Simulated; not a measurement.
```
CELL_PARAMETERS angstrom
      4.07765     0.00000     0.00000
      0.00000     5.75065     0.00000
      0.00000     0.00000    28.45762
ATOMIC_POSITIONS crystal
  Ge 0.00000 0.02928 0.01155
  Ge 0.50000 0.27120 0.99800
  Ge 0.50000 0.48330 0.07516
  Ge 0.00000 0.73430 0.07592
  Ge 0.00000 0.98950 0.14741
  Ge 0.50000 0.23993 0.14756
  Ge 0.50000 0.48818 0.21938
  Ge 0.00000 0.73841 0.21907
  Ge 0.00000 0.98840 0.29074
  Ge 0.50000 0.23871 0.29103
  Ge 0.50000 0.48810 0.36272
  Ge 0.00000 0.73847 0.36241
  Ge 0.00000 0.98810 0.43408
  Ge 0.50000 0.23847 0.43439
  Ge 0.50000 0.48840 0.50606
  Ge 0.00000 0.73871 0.50577
  Ge 0.00000 0.98818 0.57742
  Ge 0.50000 0.23841 0.57773
  Ge 0.50000 0.48950 0.64939
  Ge 0.00000 0.73993 0.64924
  Ge 0.00000 0.98330 0.72164
  Ge 0.50000 0.23430 0.72088
  Ge 0.50000 0.52928 0.78526
  Ge 0.00000 0.77120 0.79881
  Cu 0.00000 0.02256 0.86254
  Cl 0.50000 0.29965 0.86301
  Cu 0.50000 0.52256 0.93426
  Cl 0.00000 0.79965 0.93379
```

Computed with PBE (plane waves to 420 eV, PAW). Spin–orbit coupling is left out; PBE gaps are too small against experiment. Its k-point mesh 8×6×1, Fermi–Dirac width 0.01 eV.

**Question.** This cell holds two materials in layers. Name them, and give its gap.

**Answer.** A (110) superlattice of 12 layers of Ge and 2 of CuCl (both in the zinc blende type), in-plane lattice that of Ge; the cell holds Ge24Cu2Cl2; the substrate's cell, relaxed on its own mesh, departs from cubic by 0.3 %.
- strain of bulk CuCl held on this lattice, in plane and along the normal = +6.32 and +6.02 %, then -6.94 %
- PBE gap of the superlattice over the mesh and listed points off it = under 0.05 eV, a closing that PBE's small gaps can cause
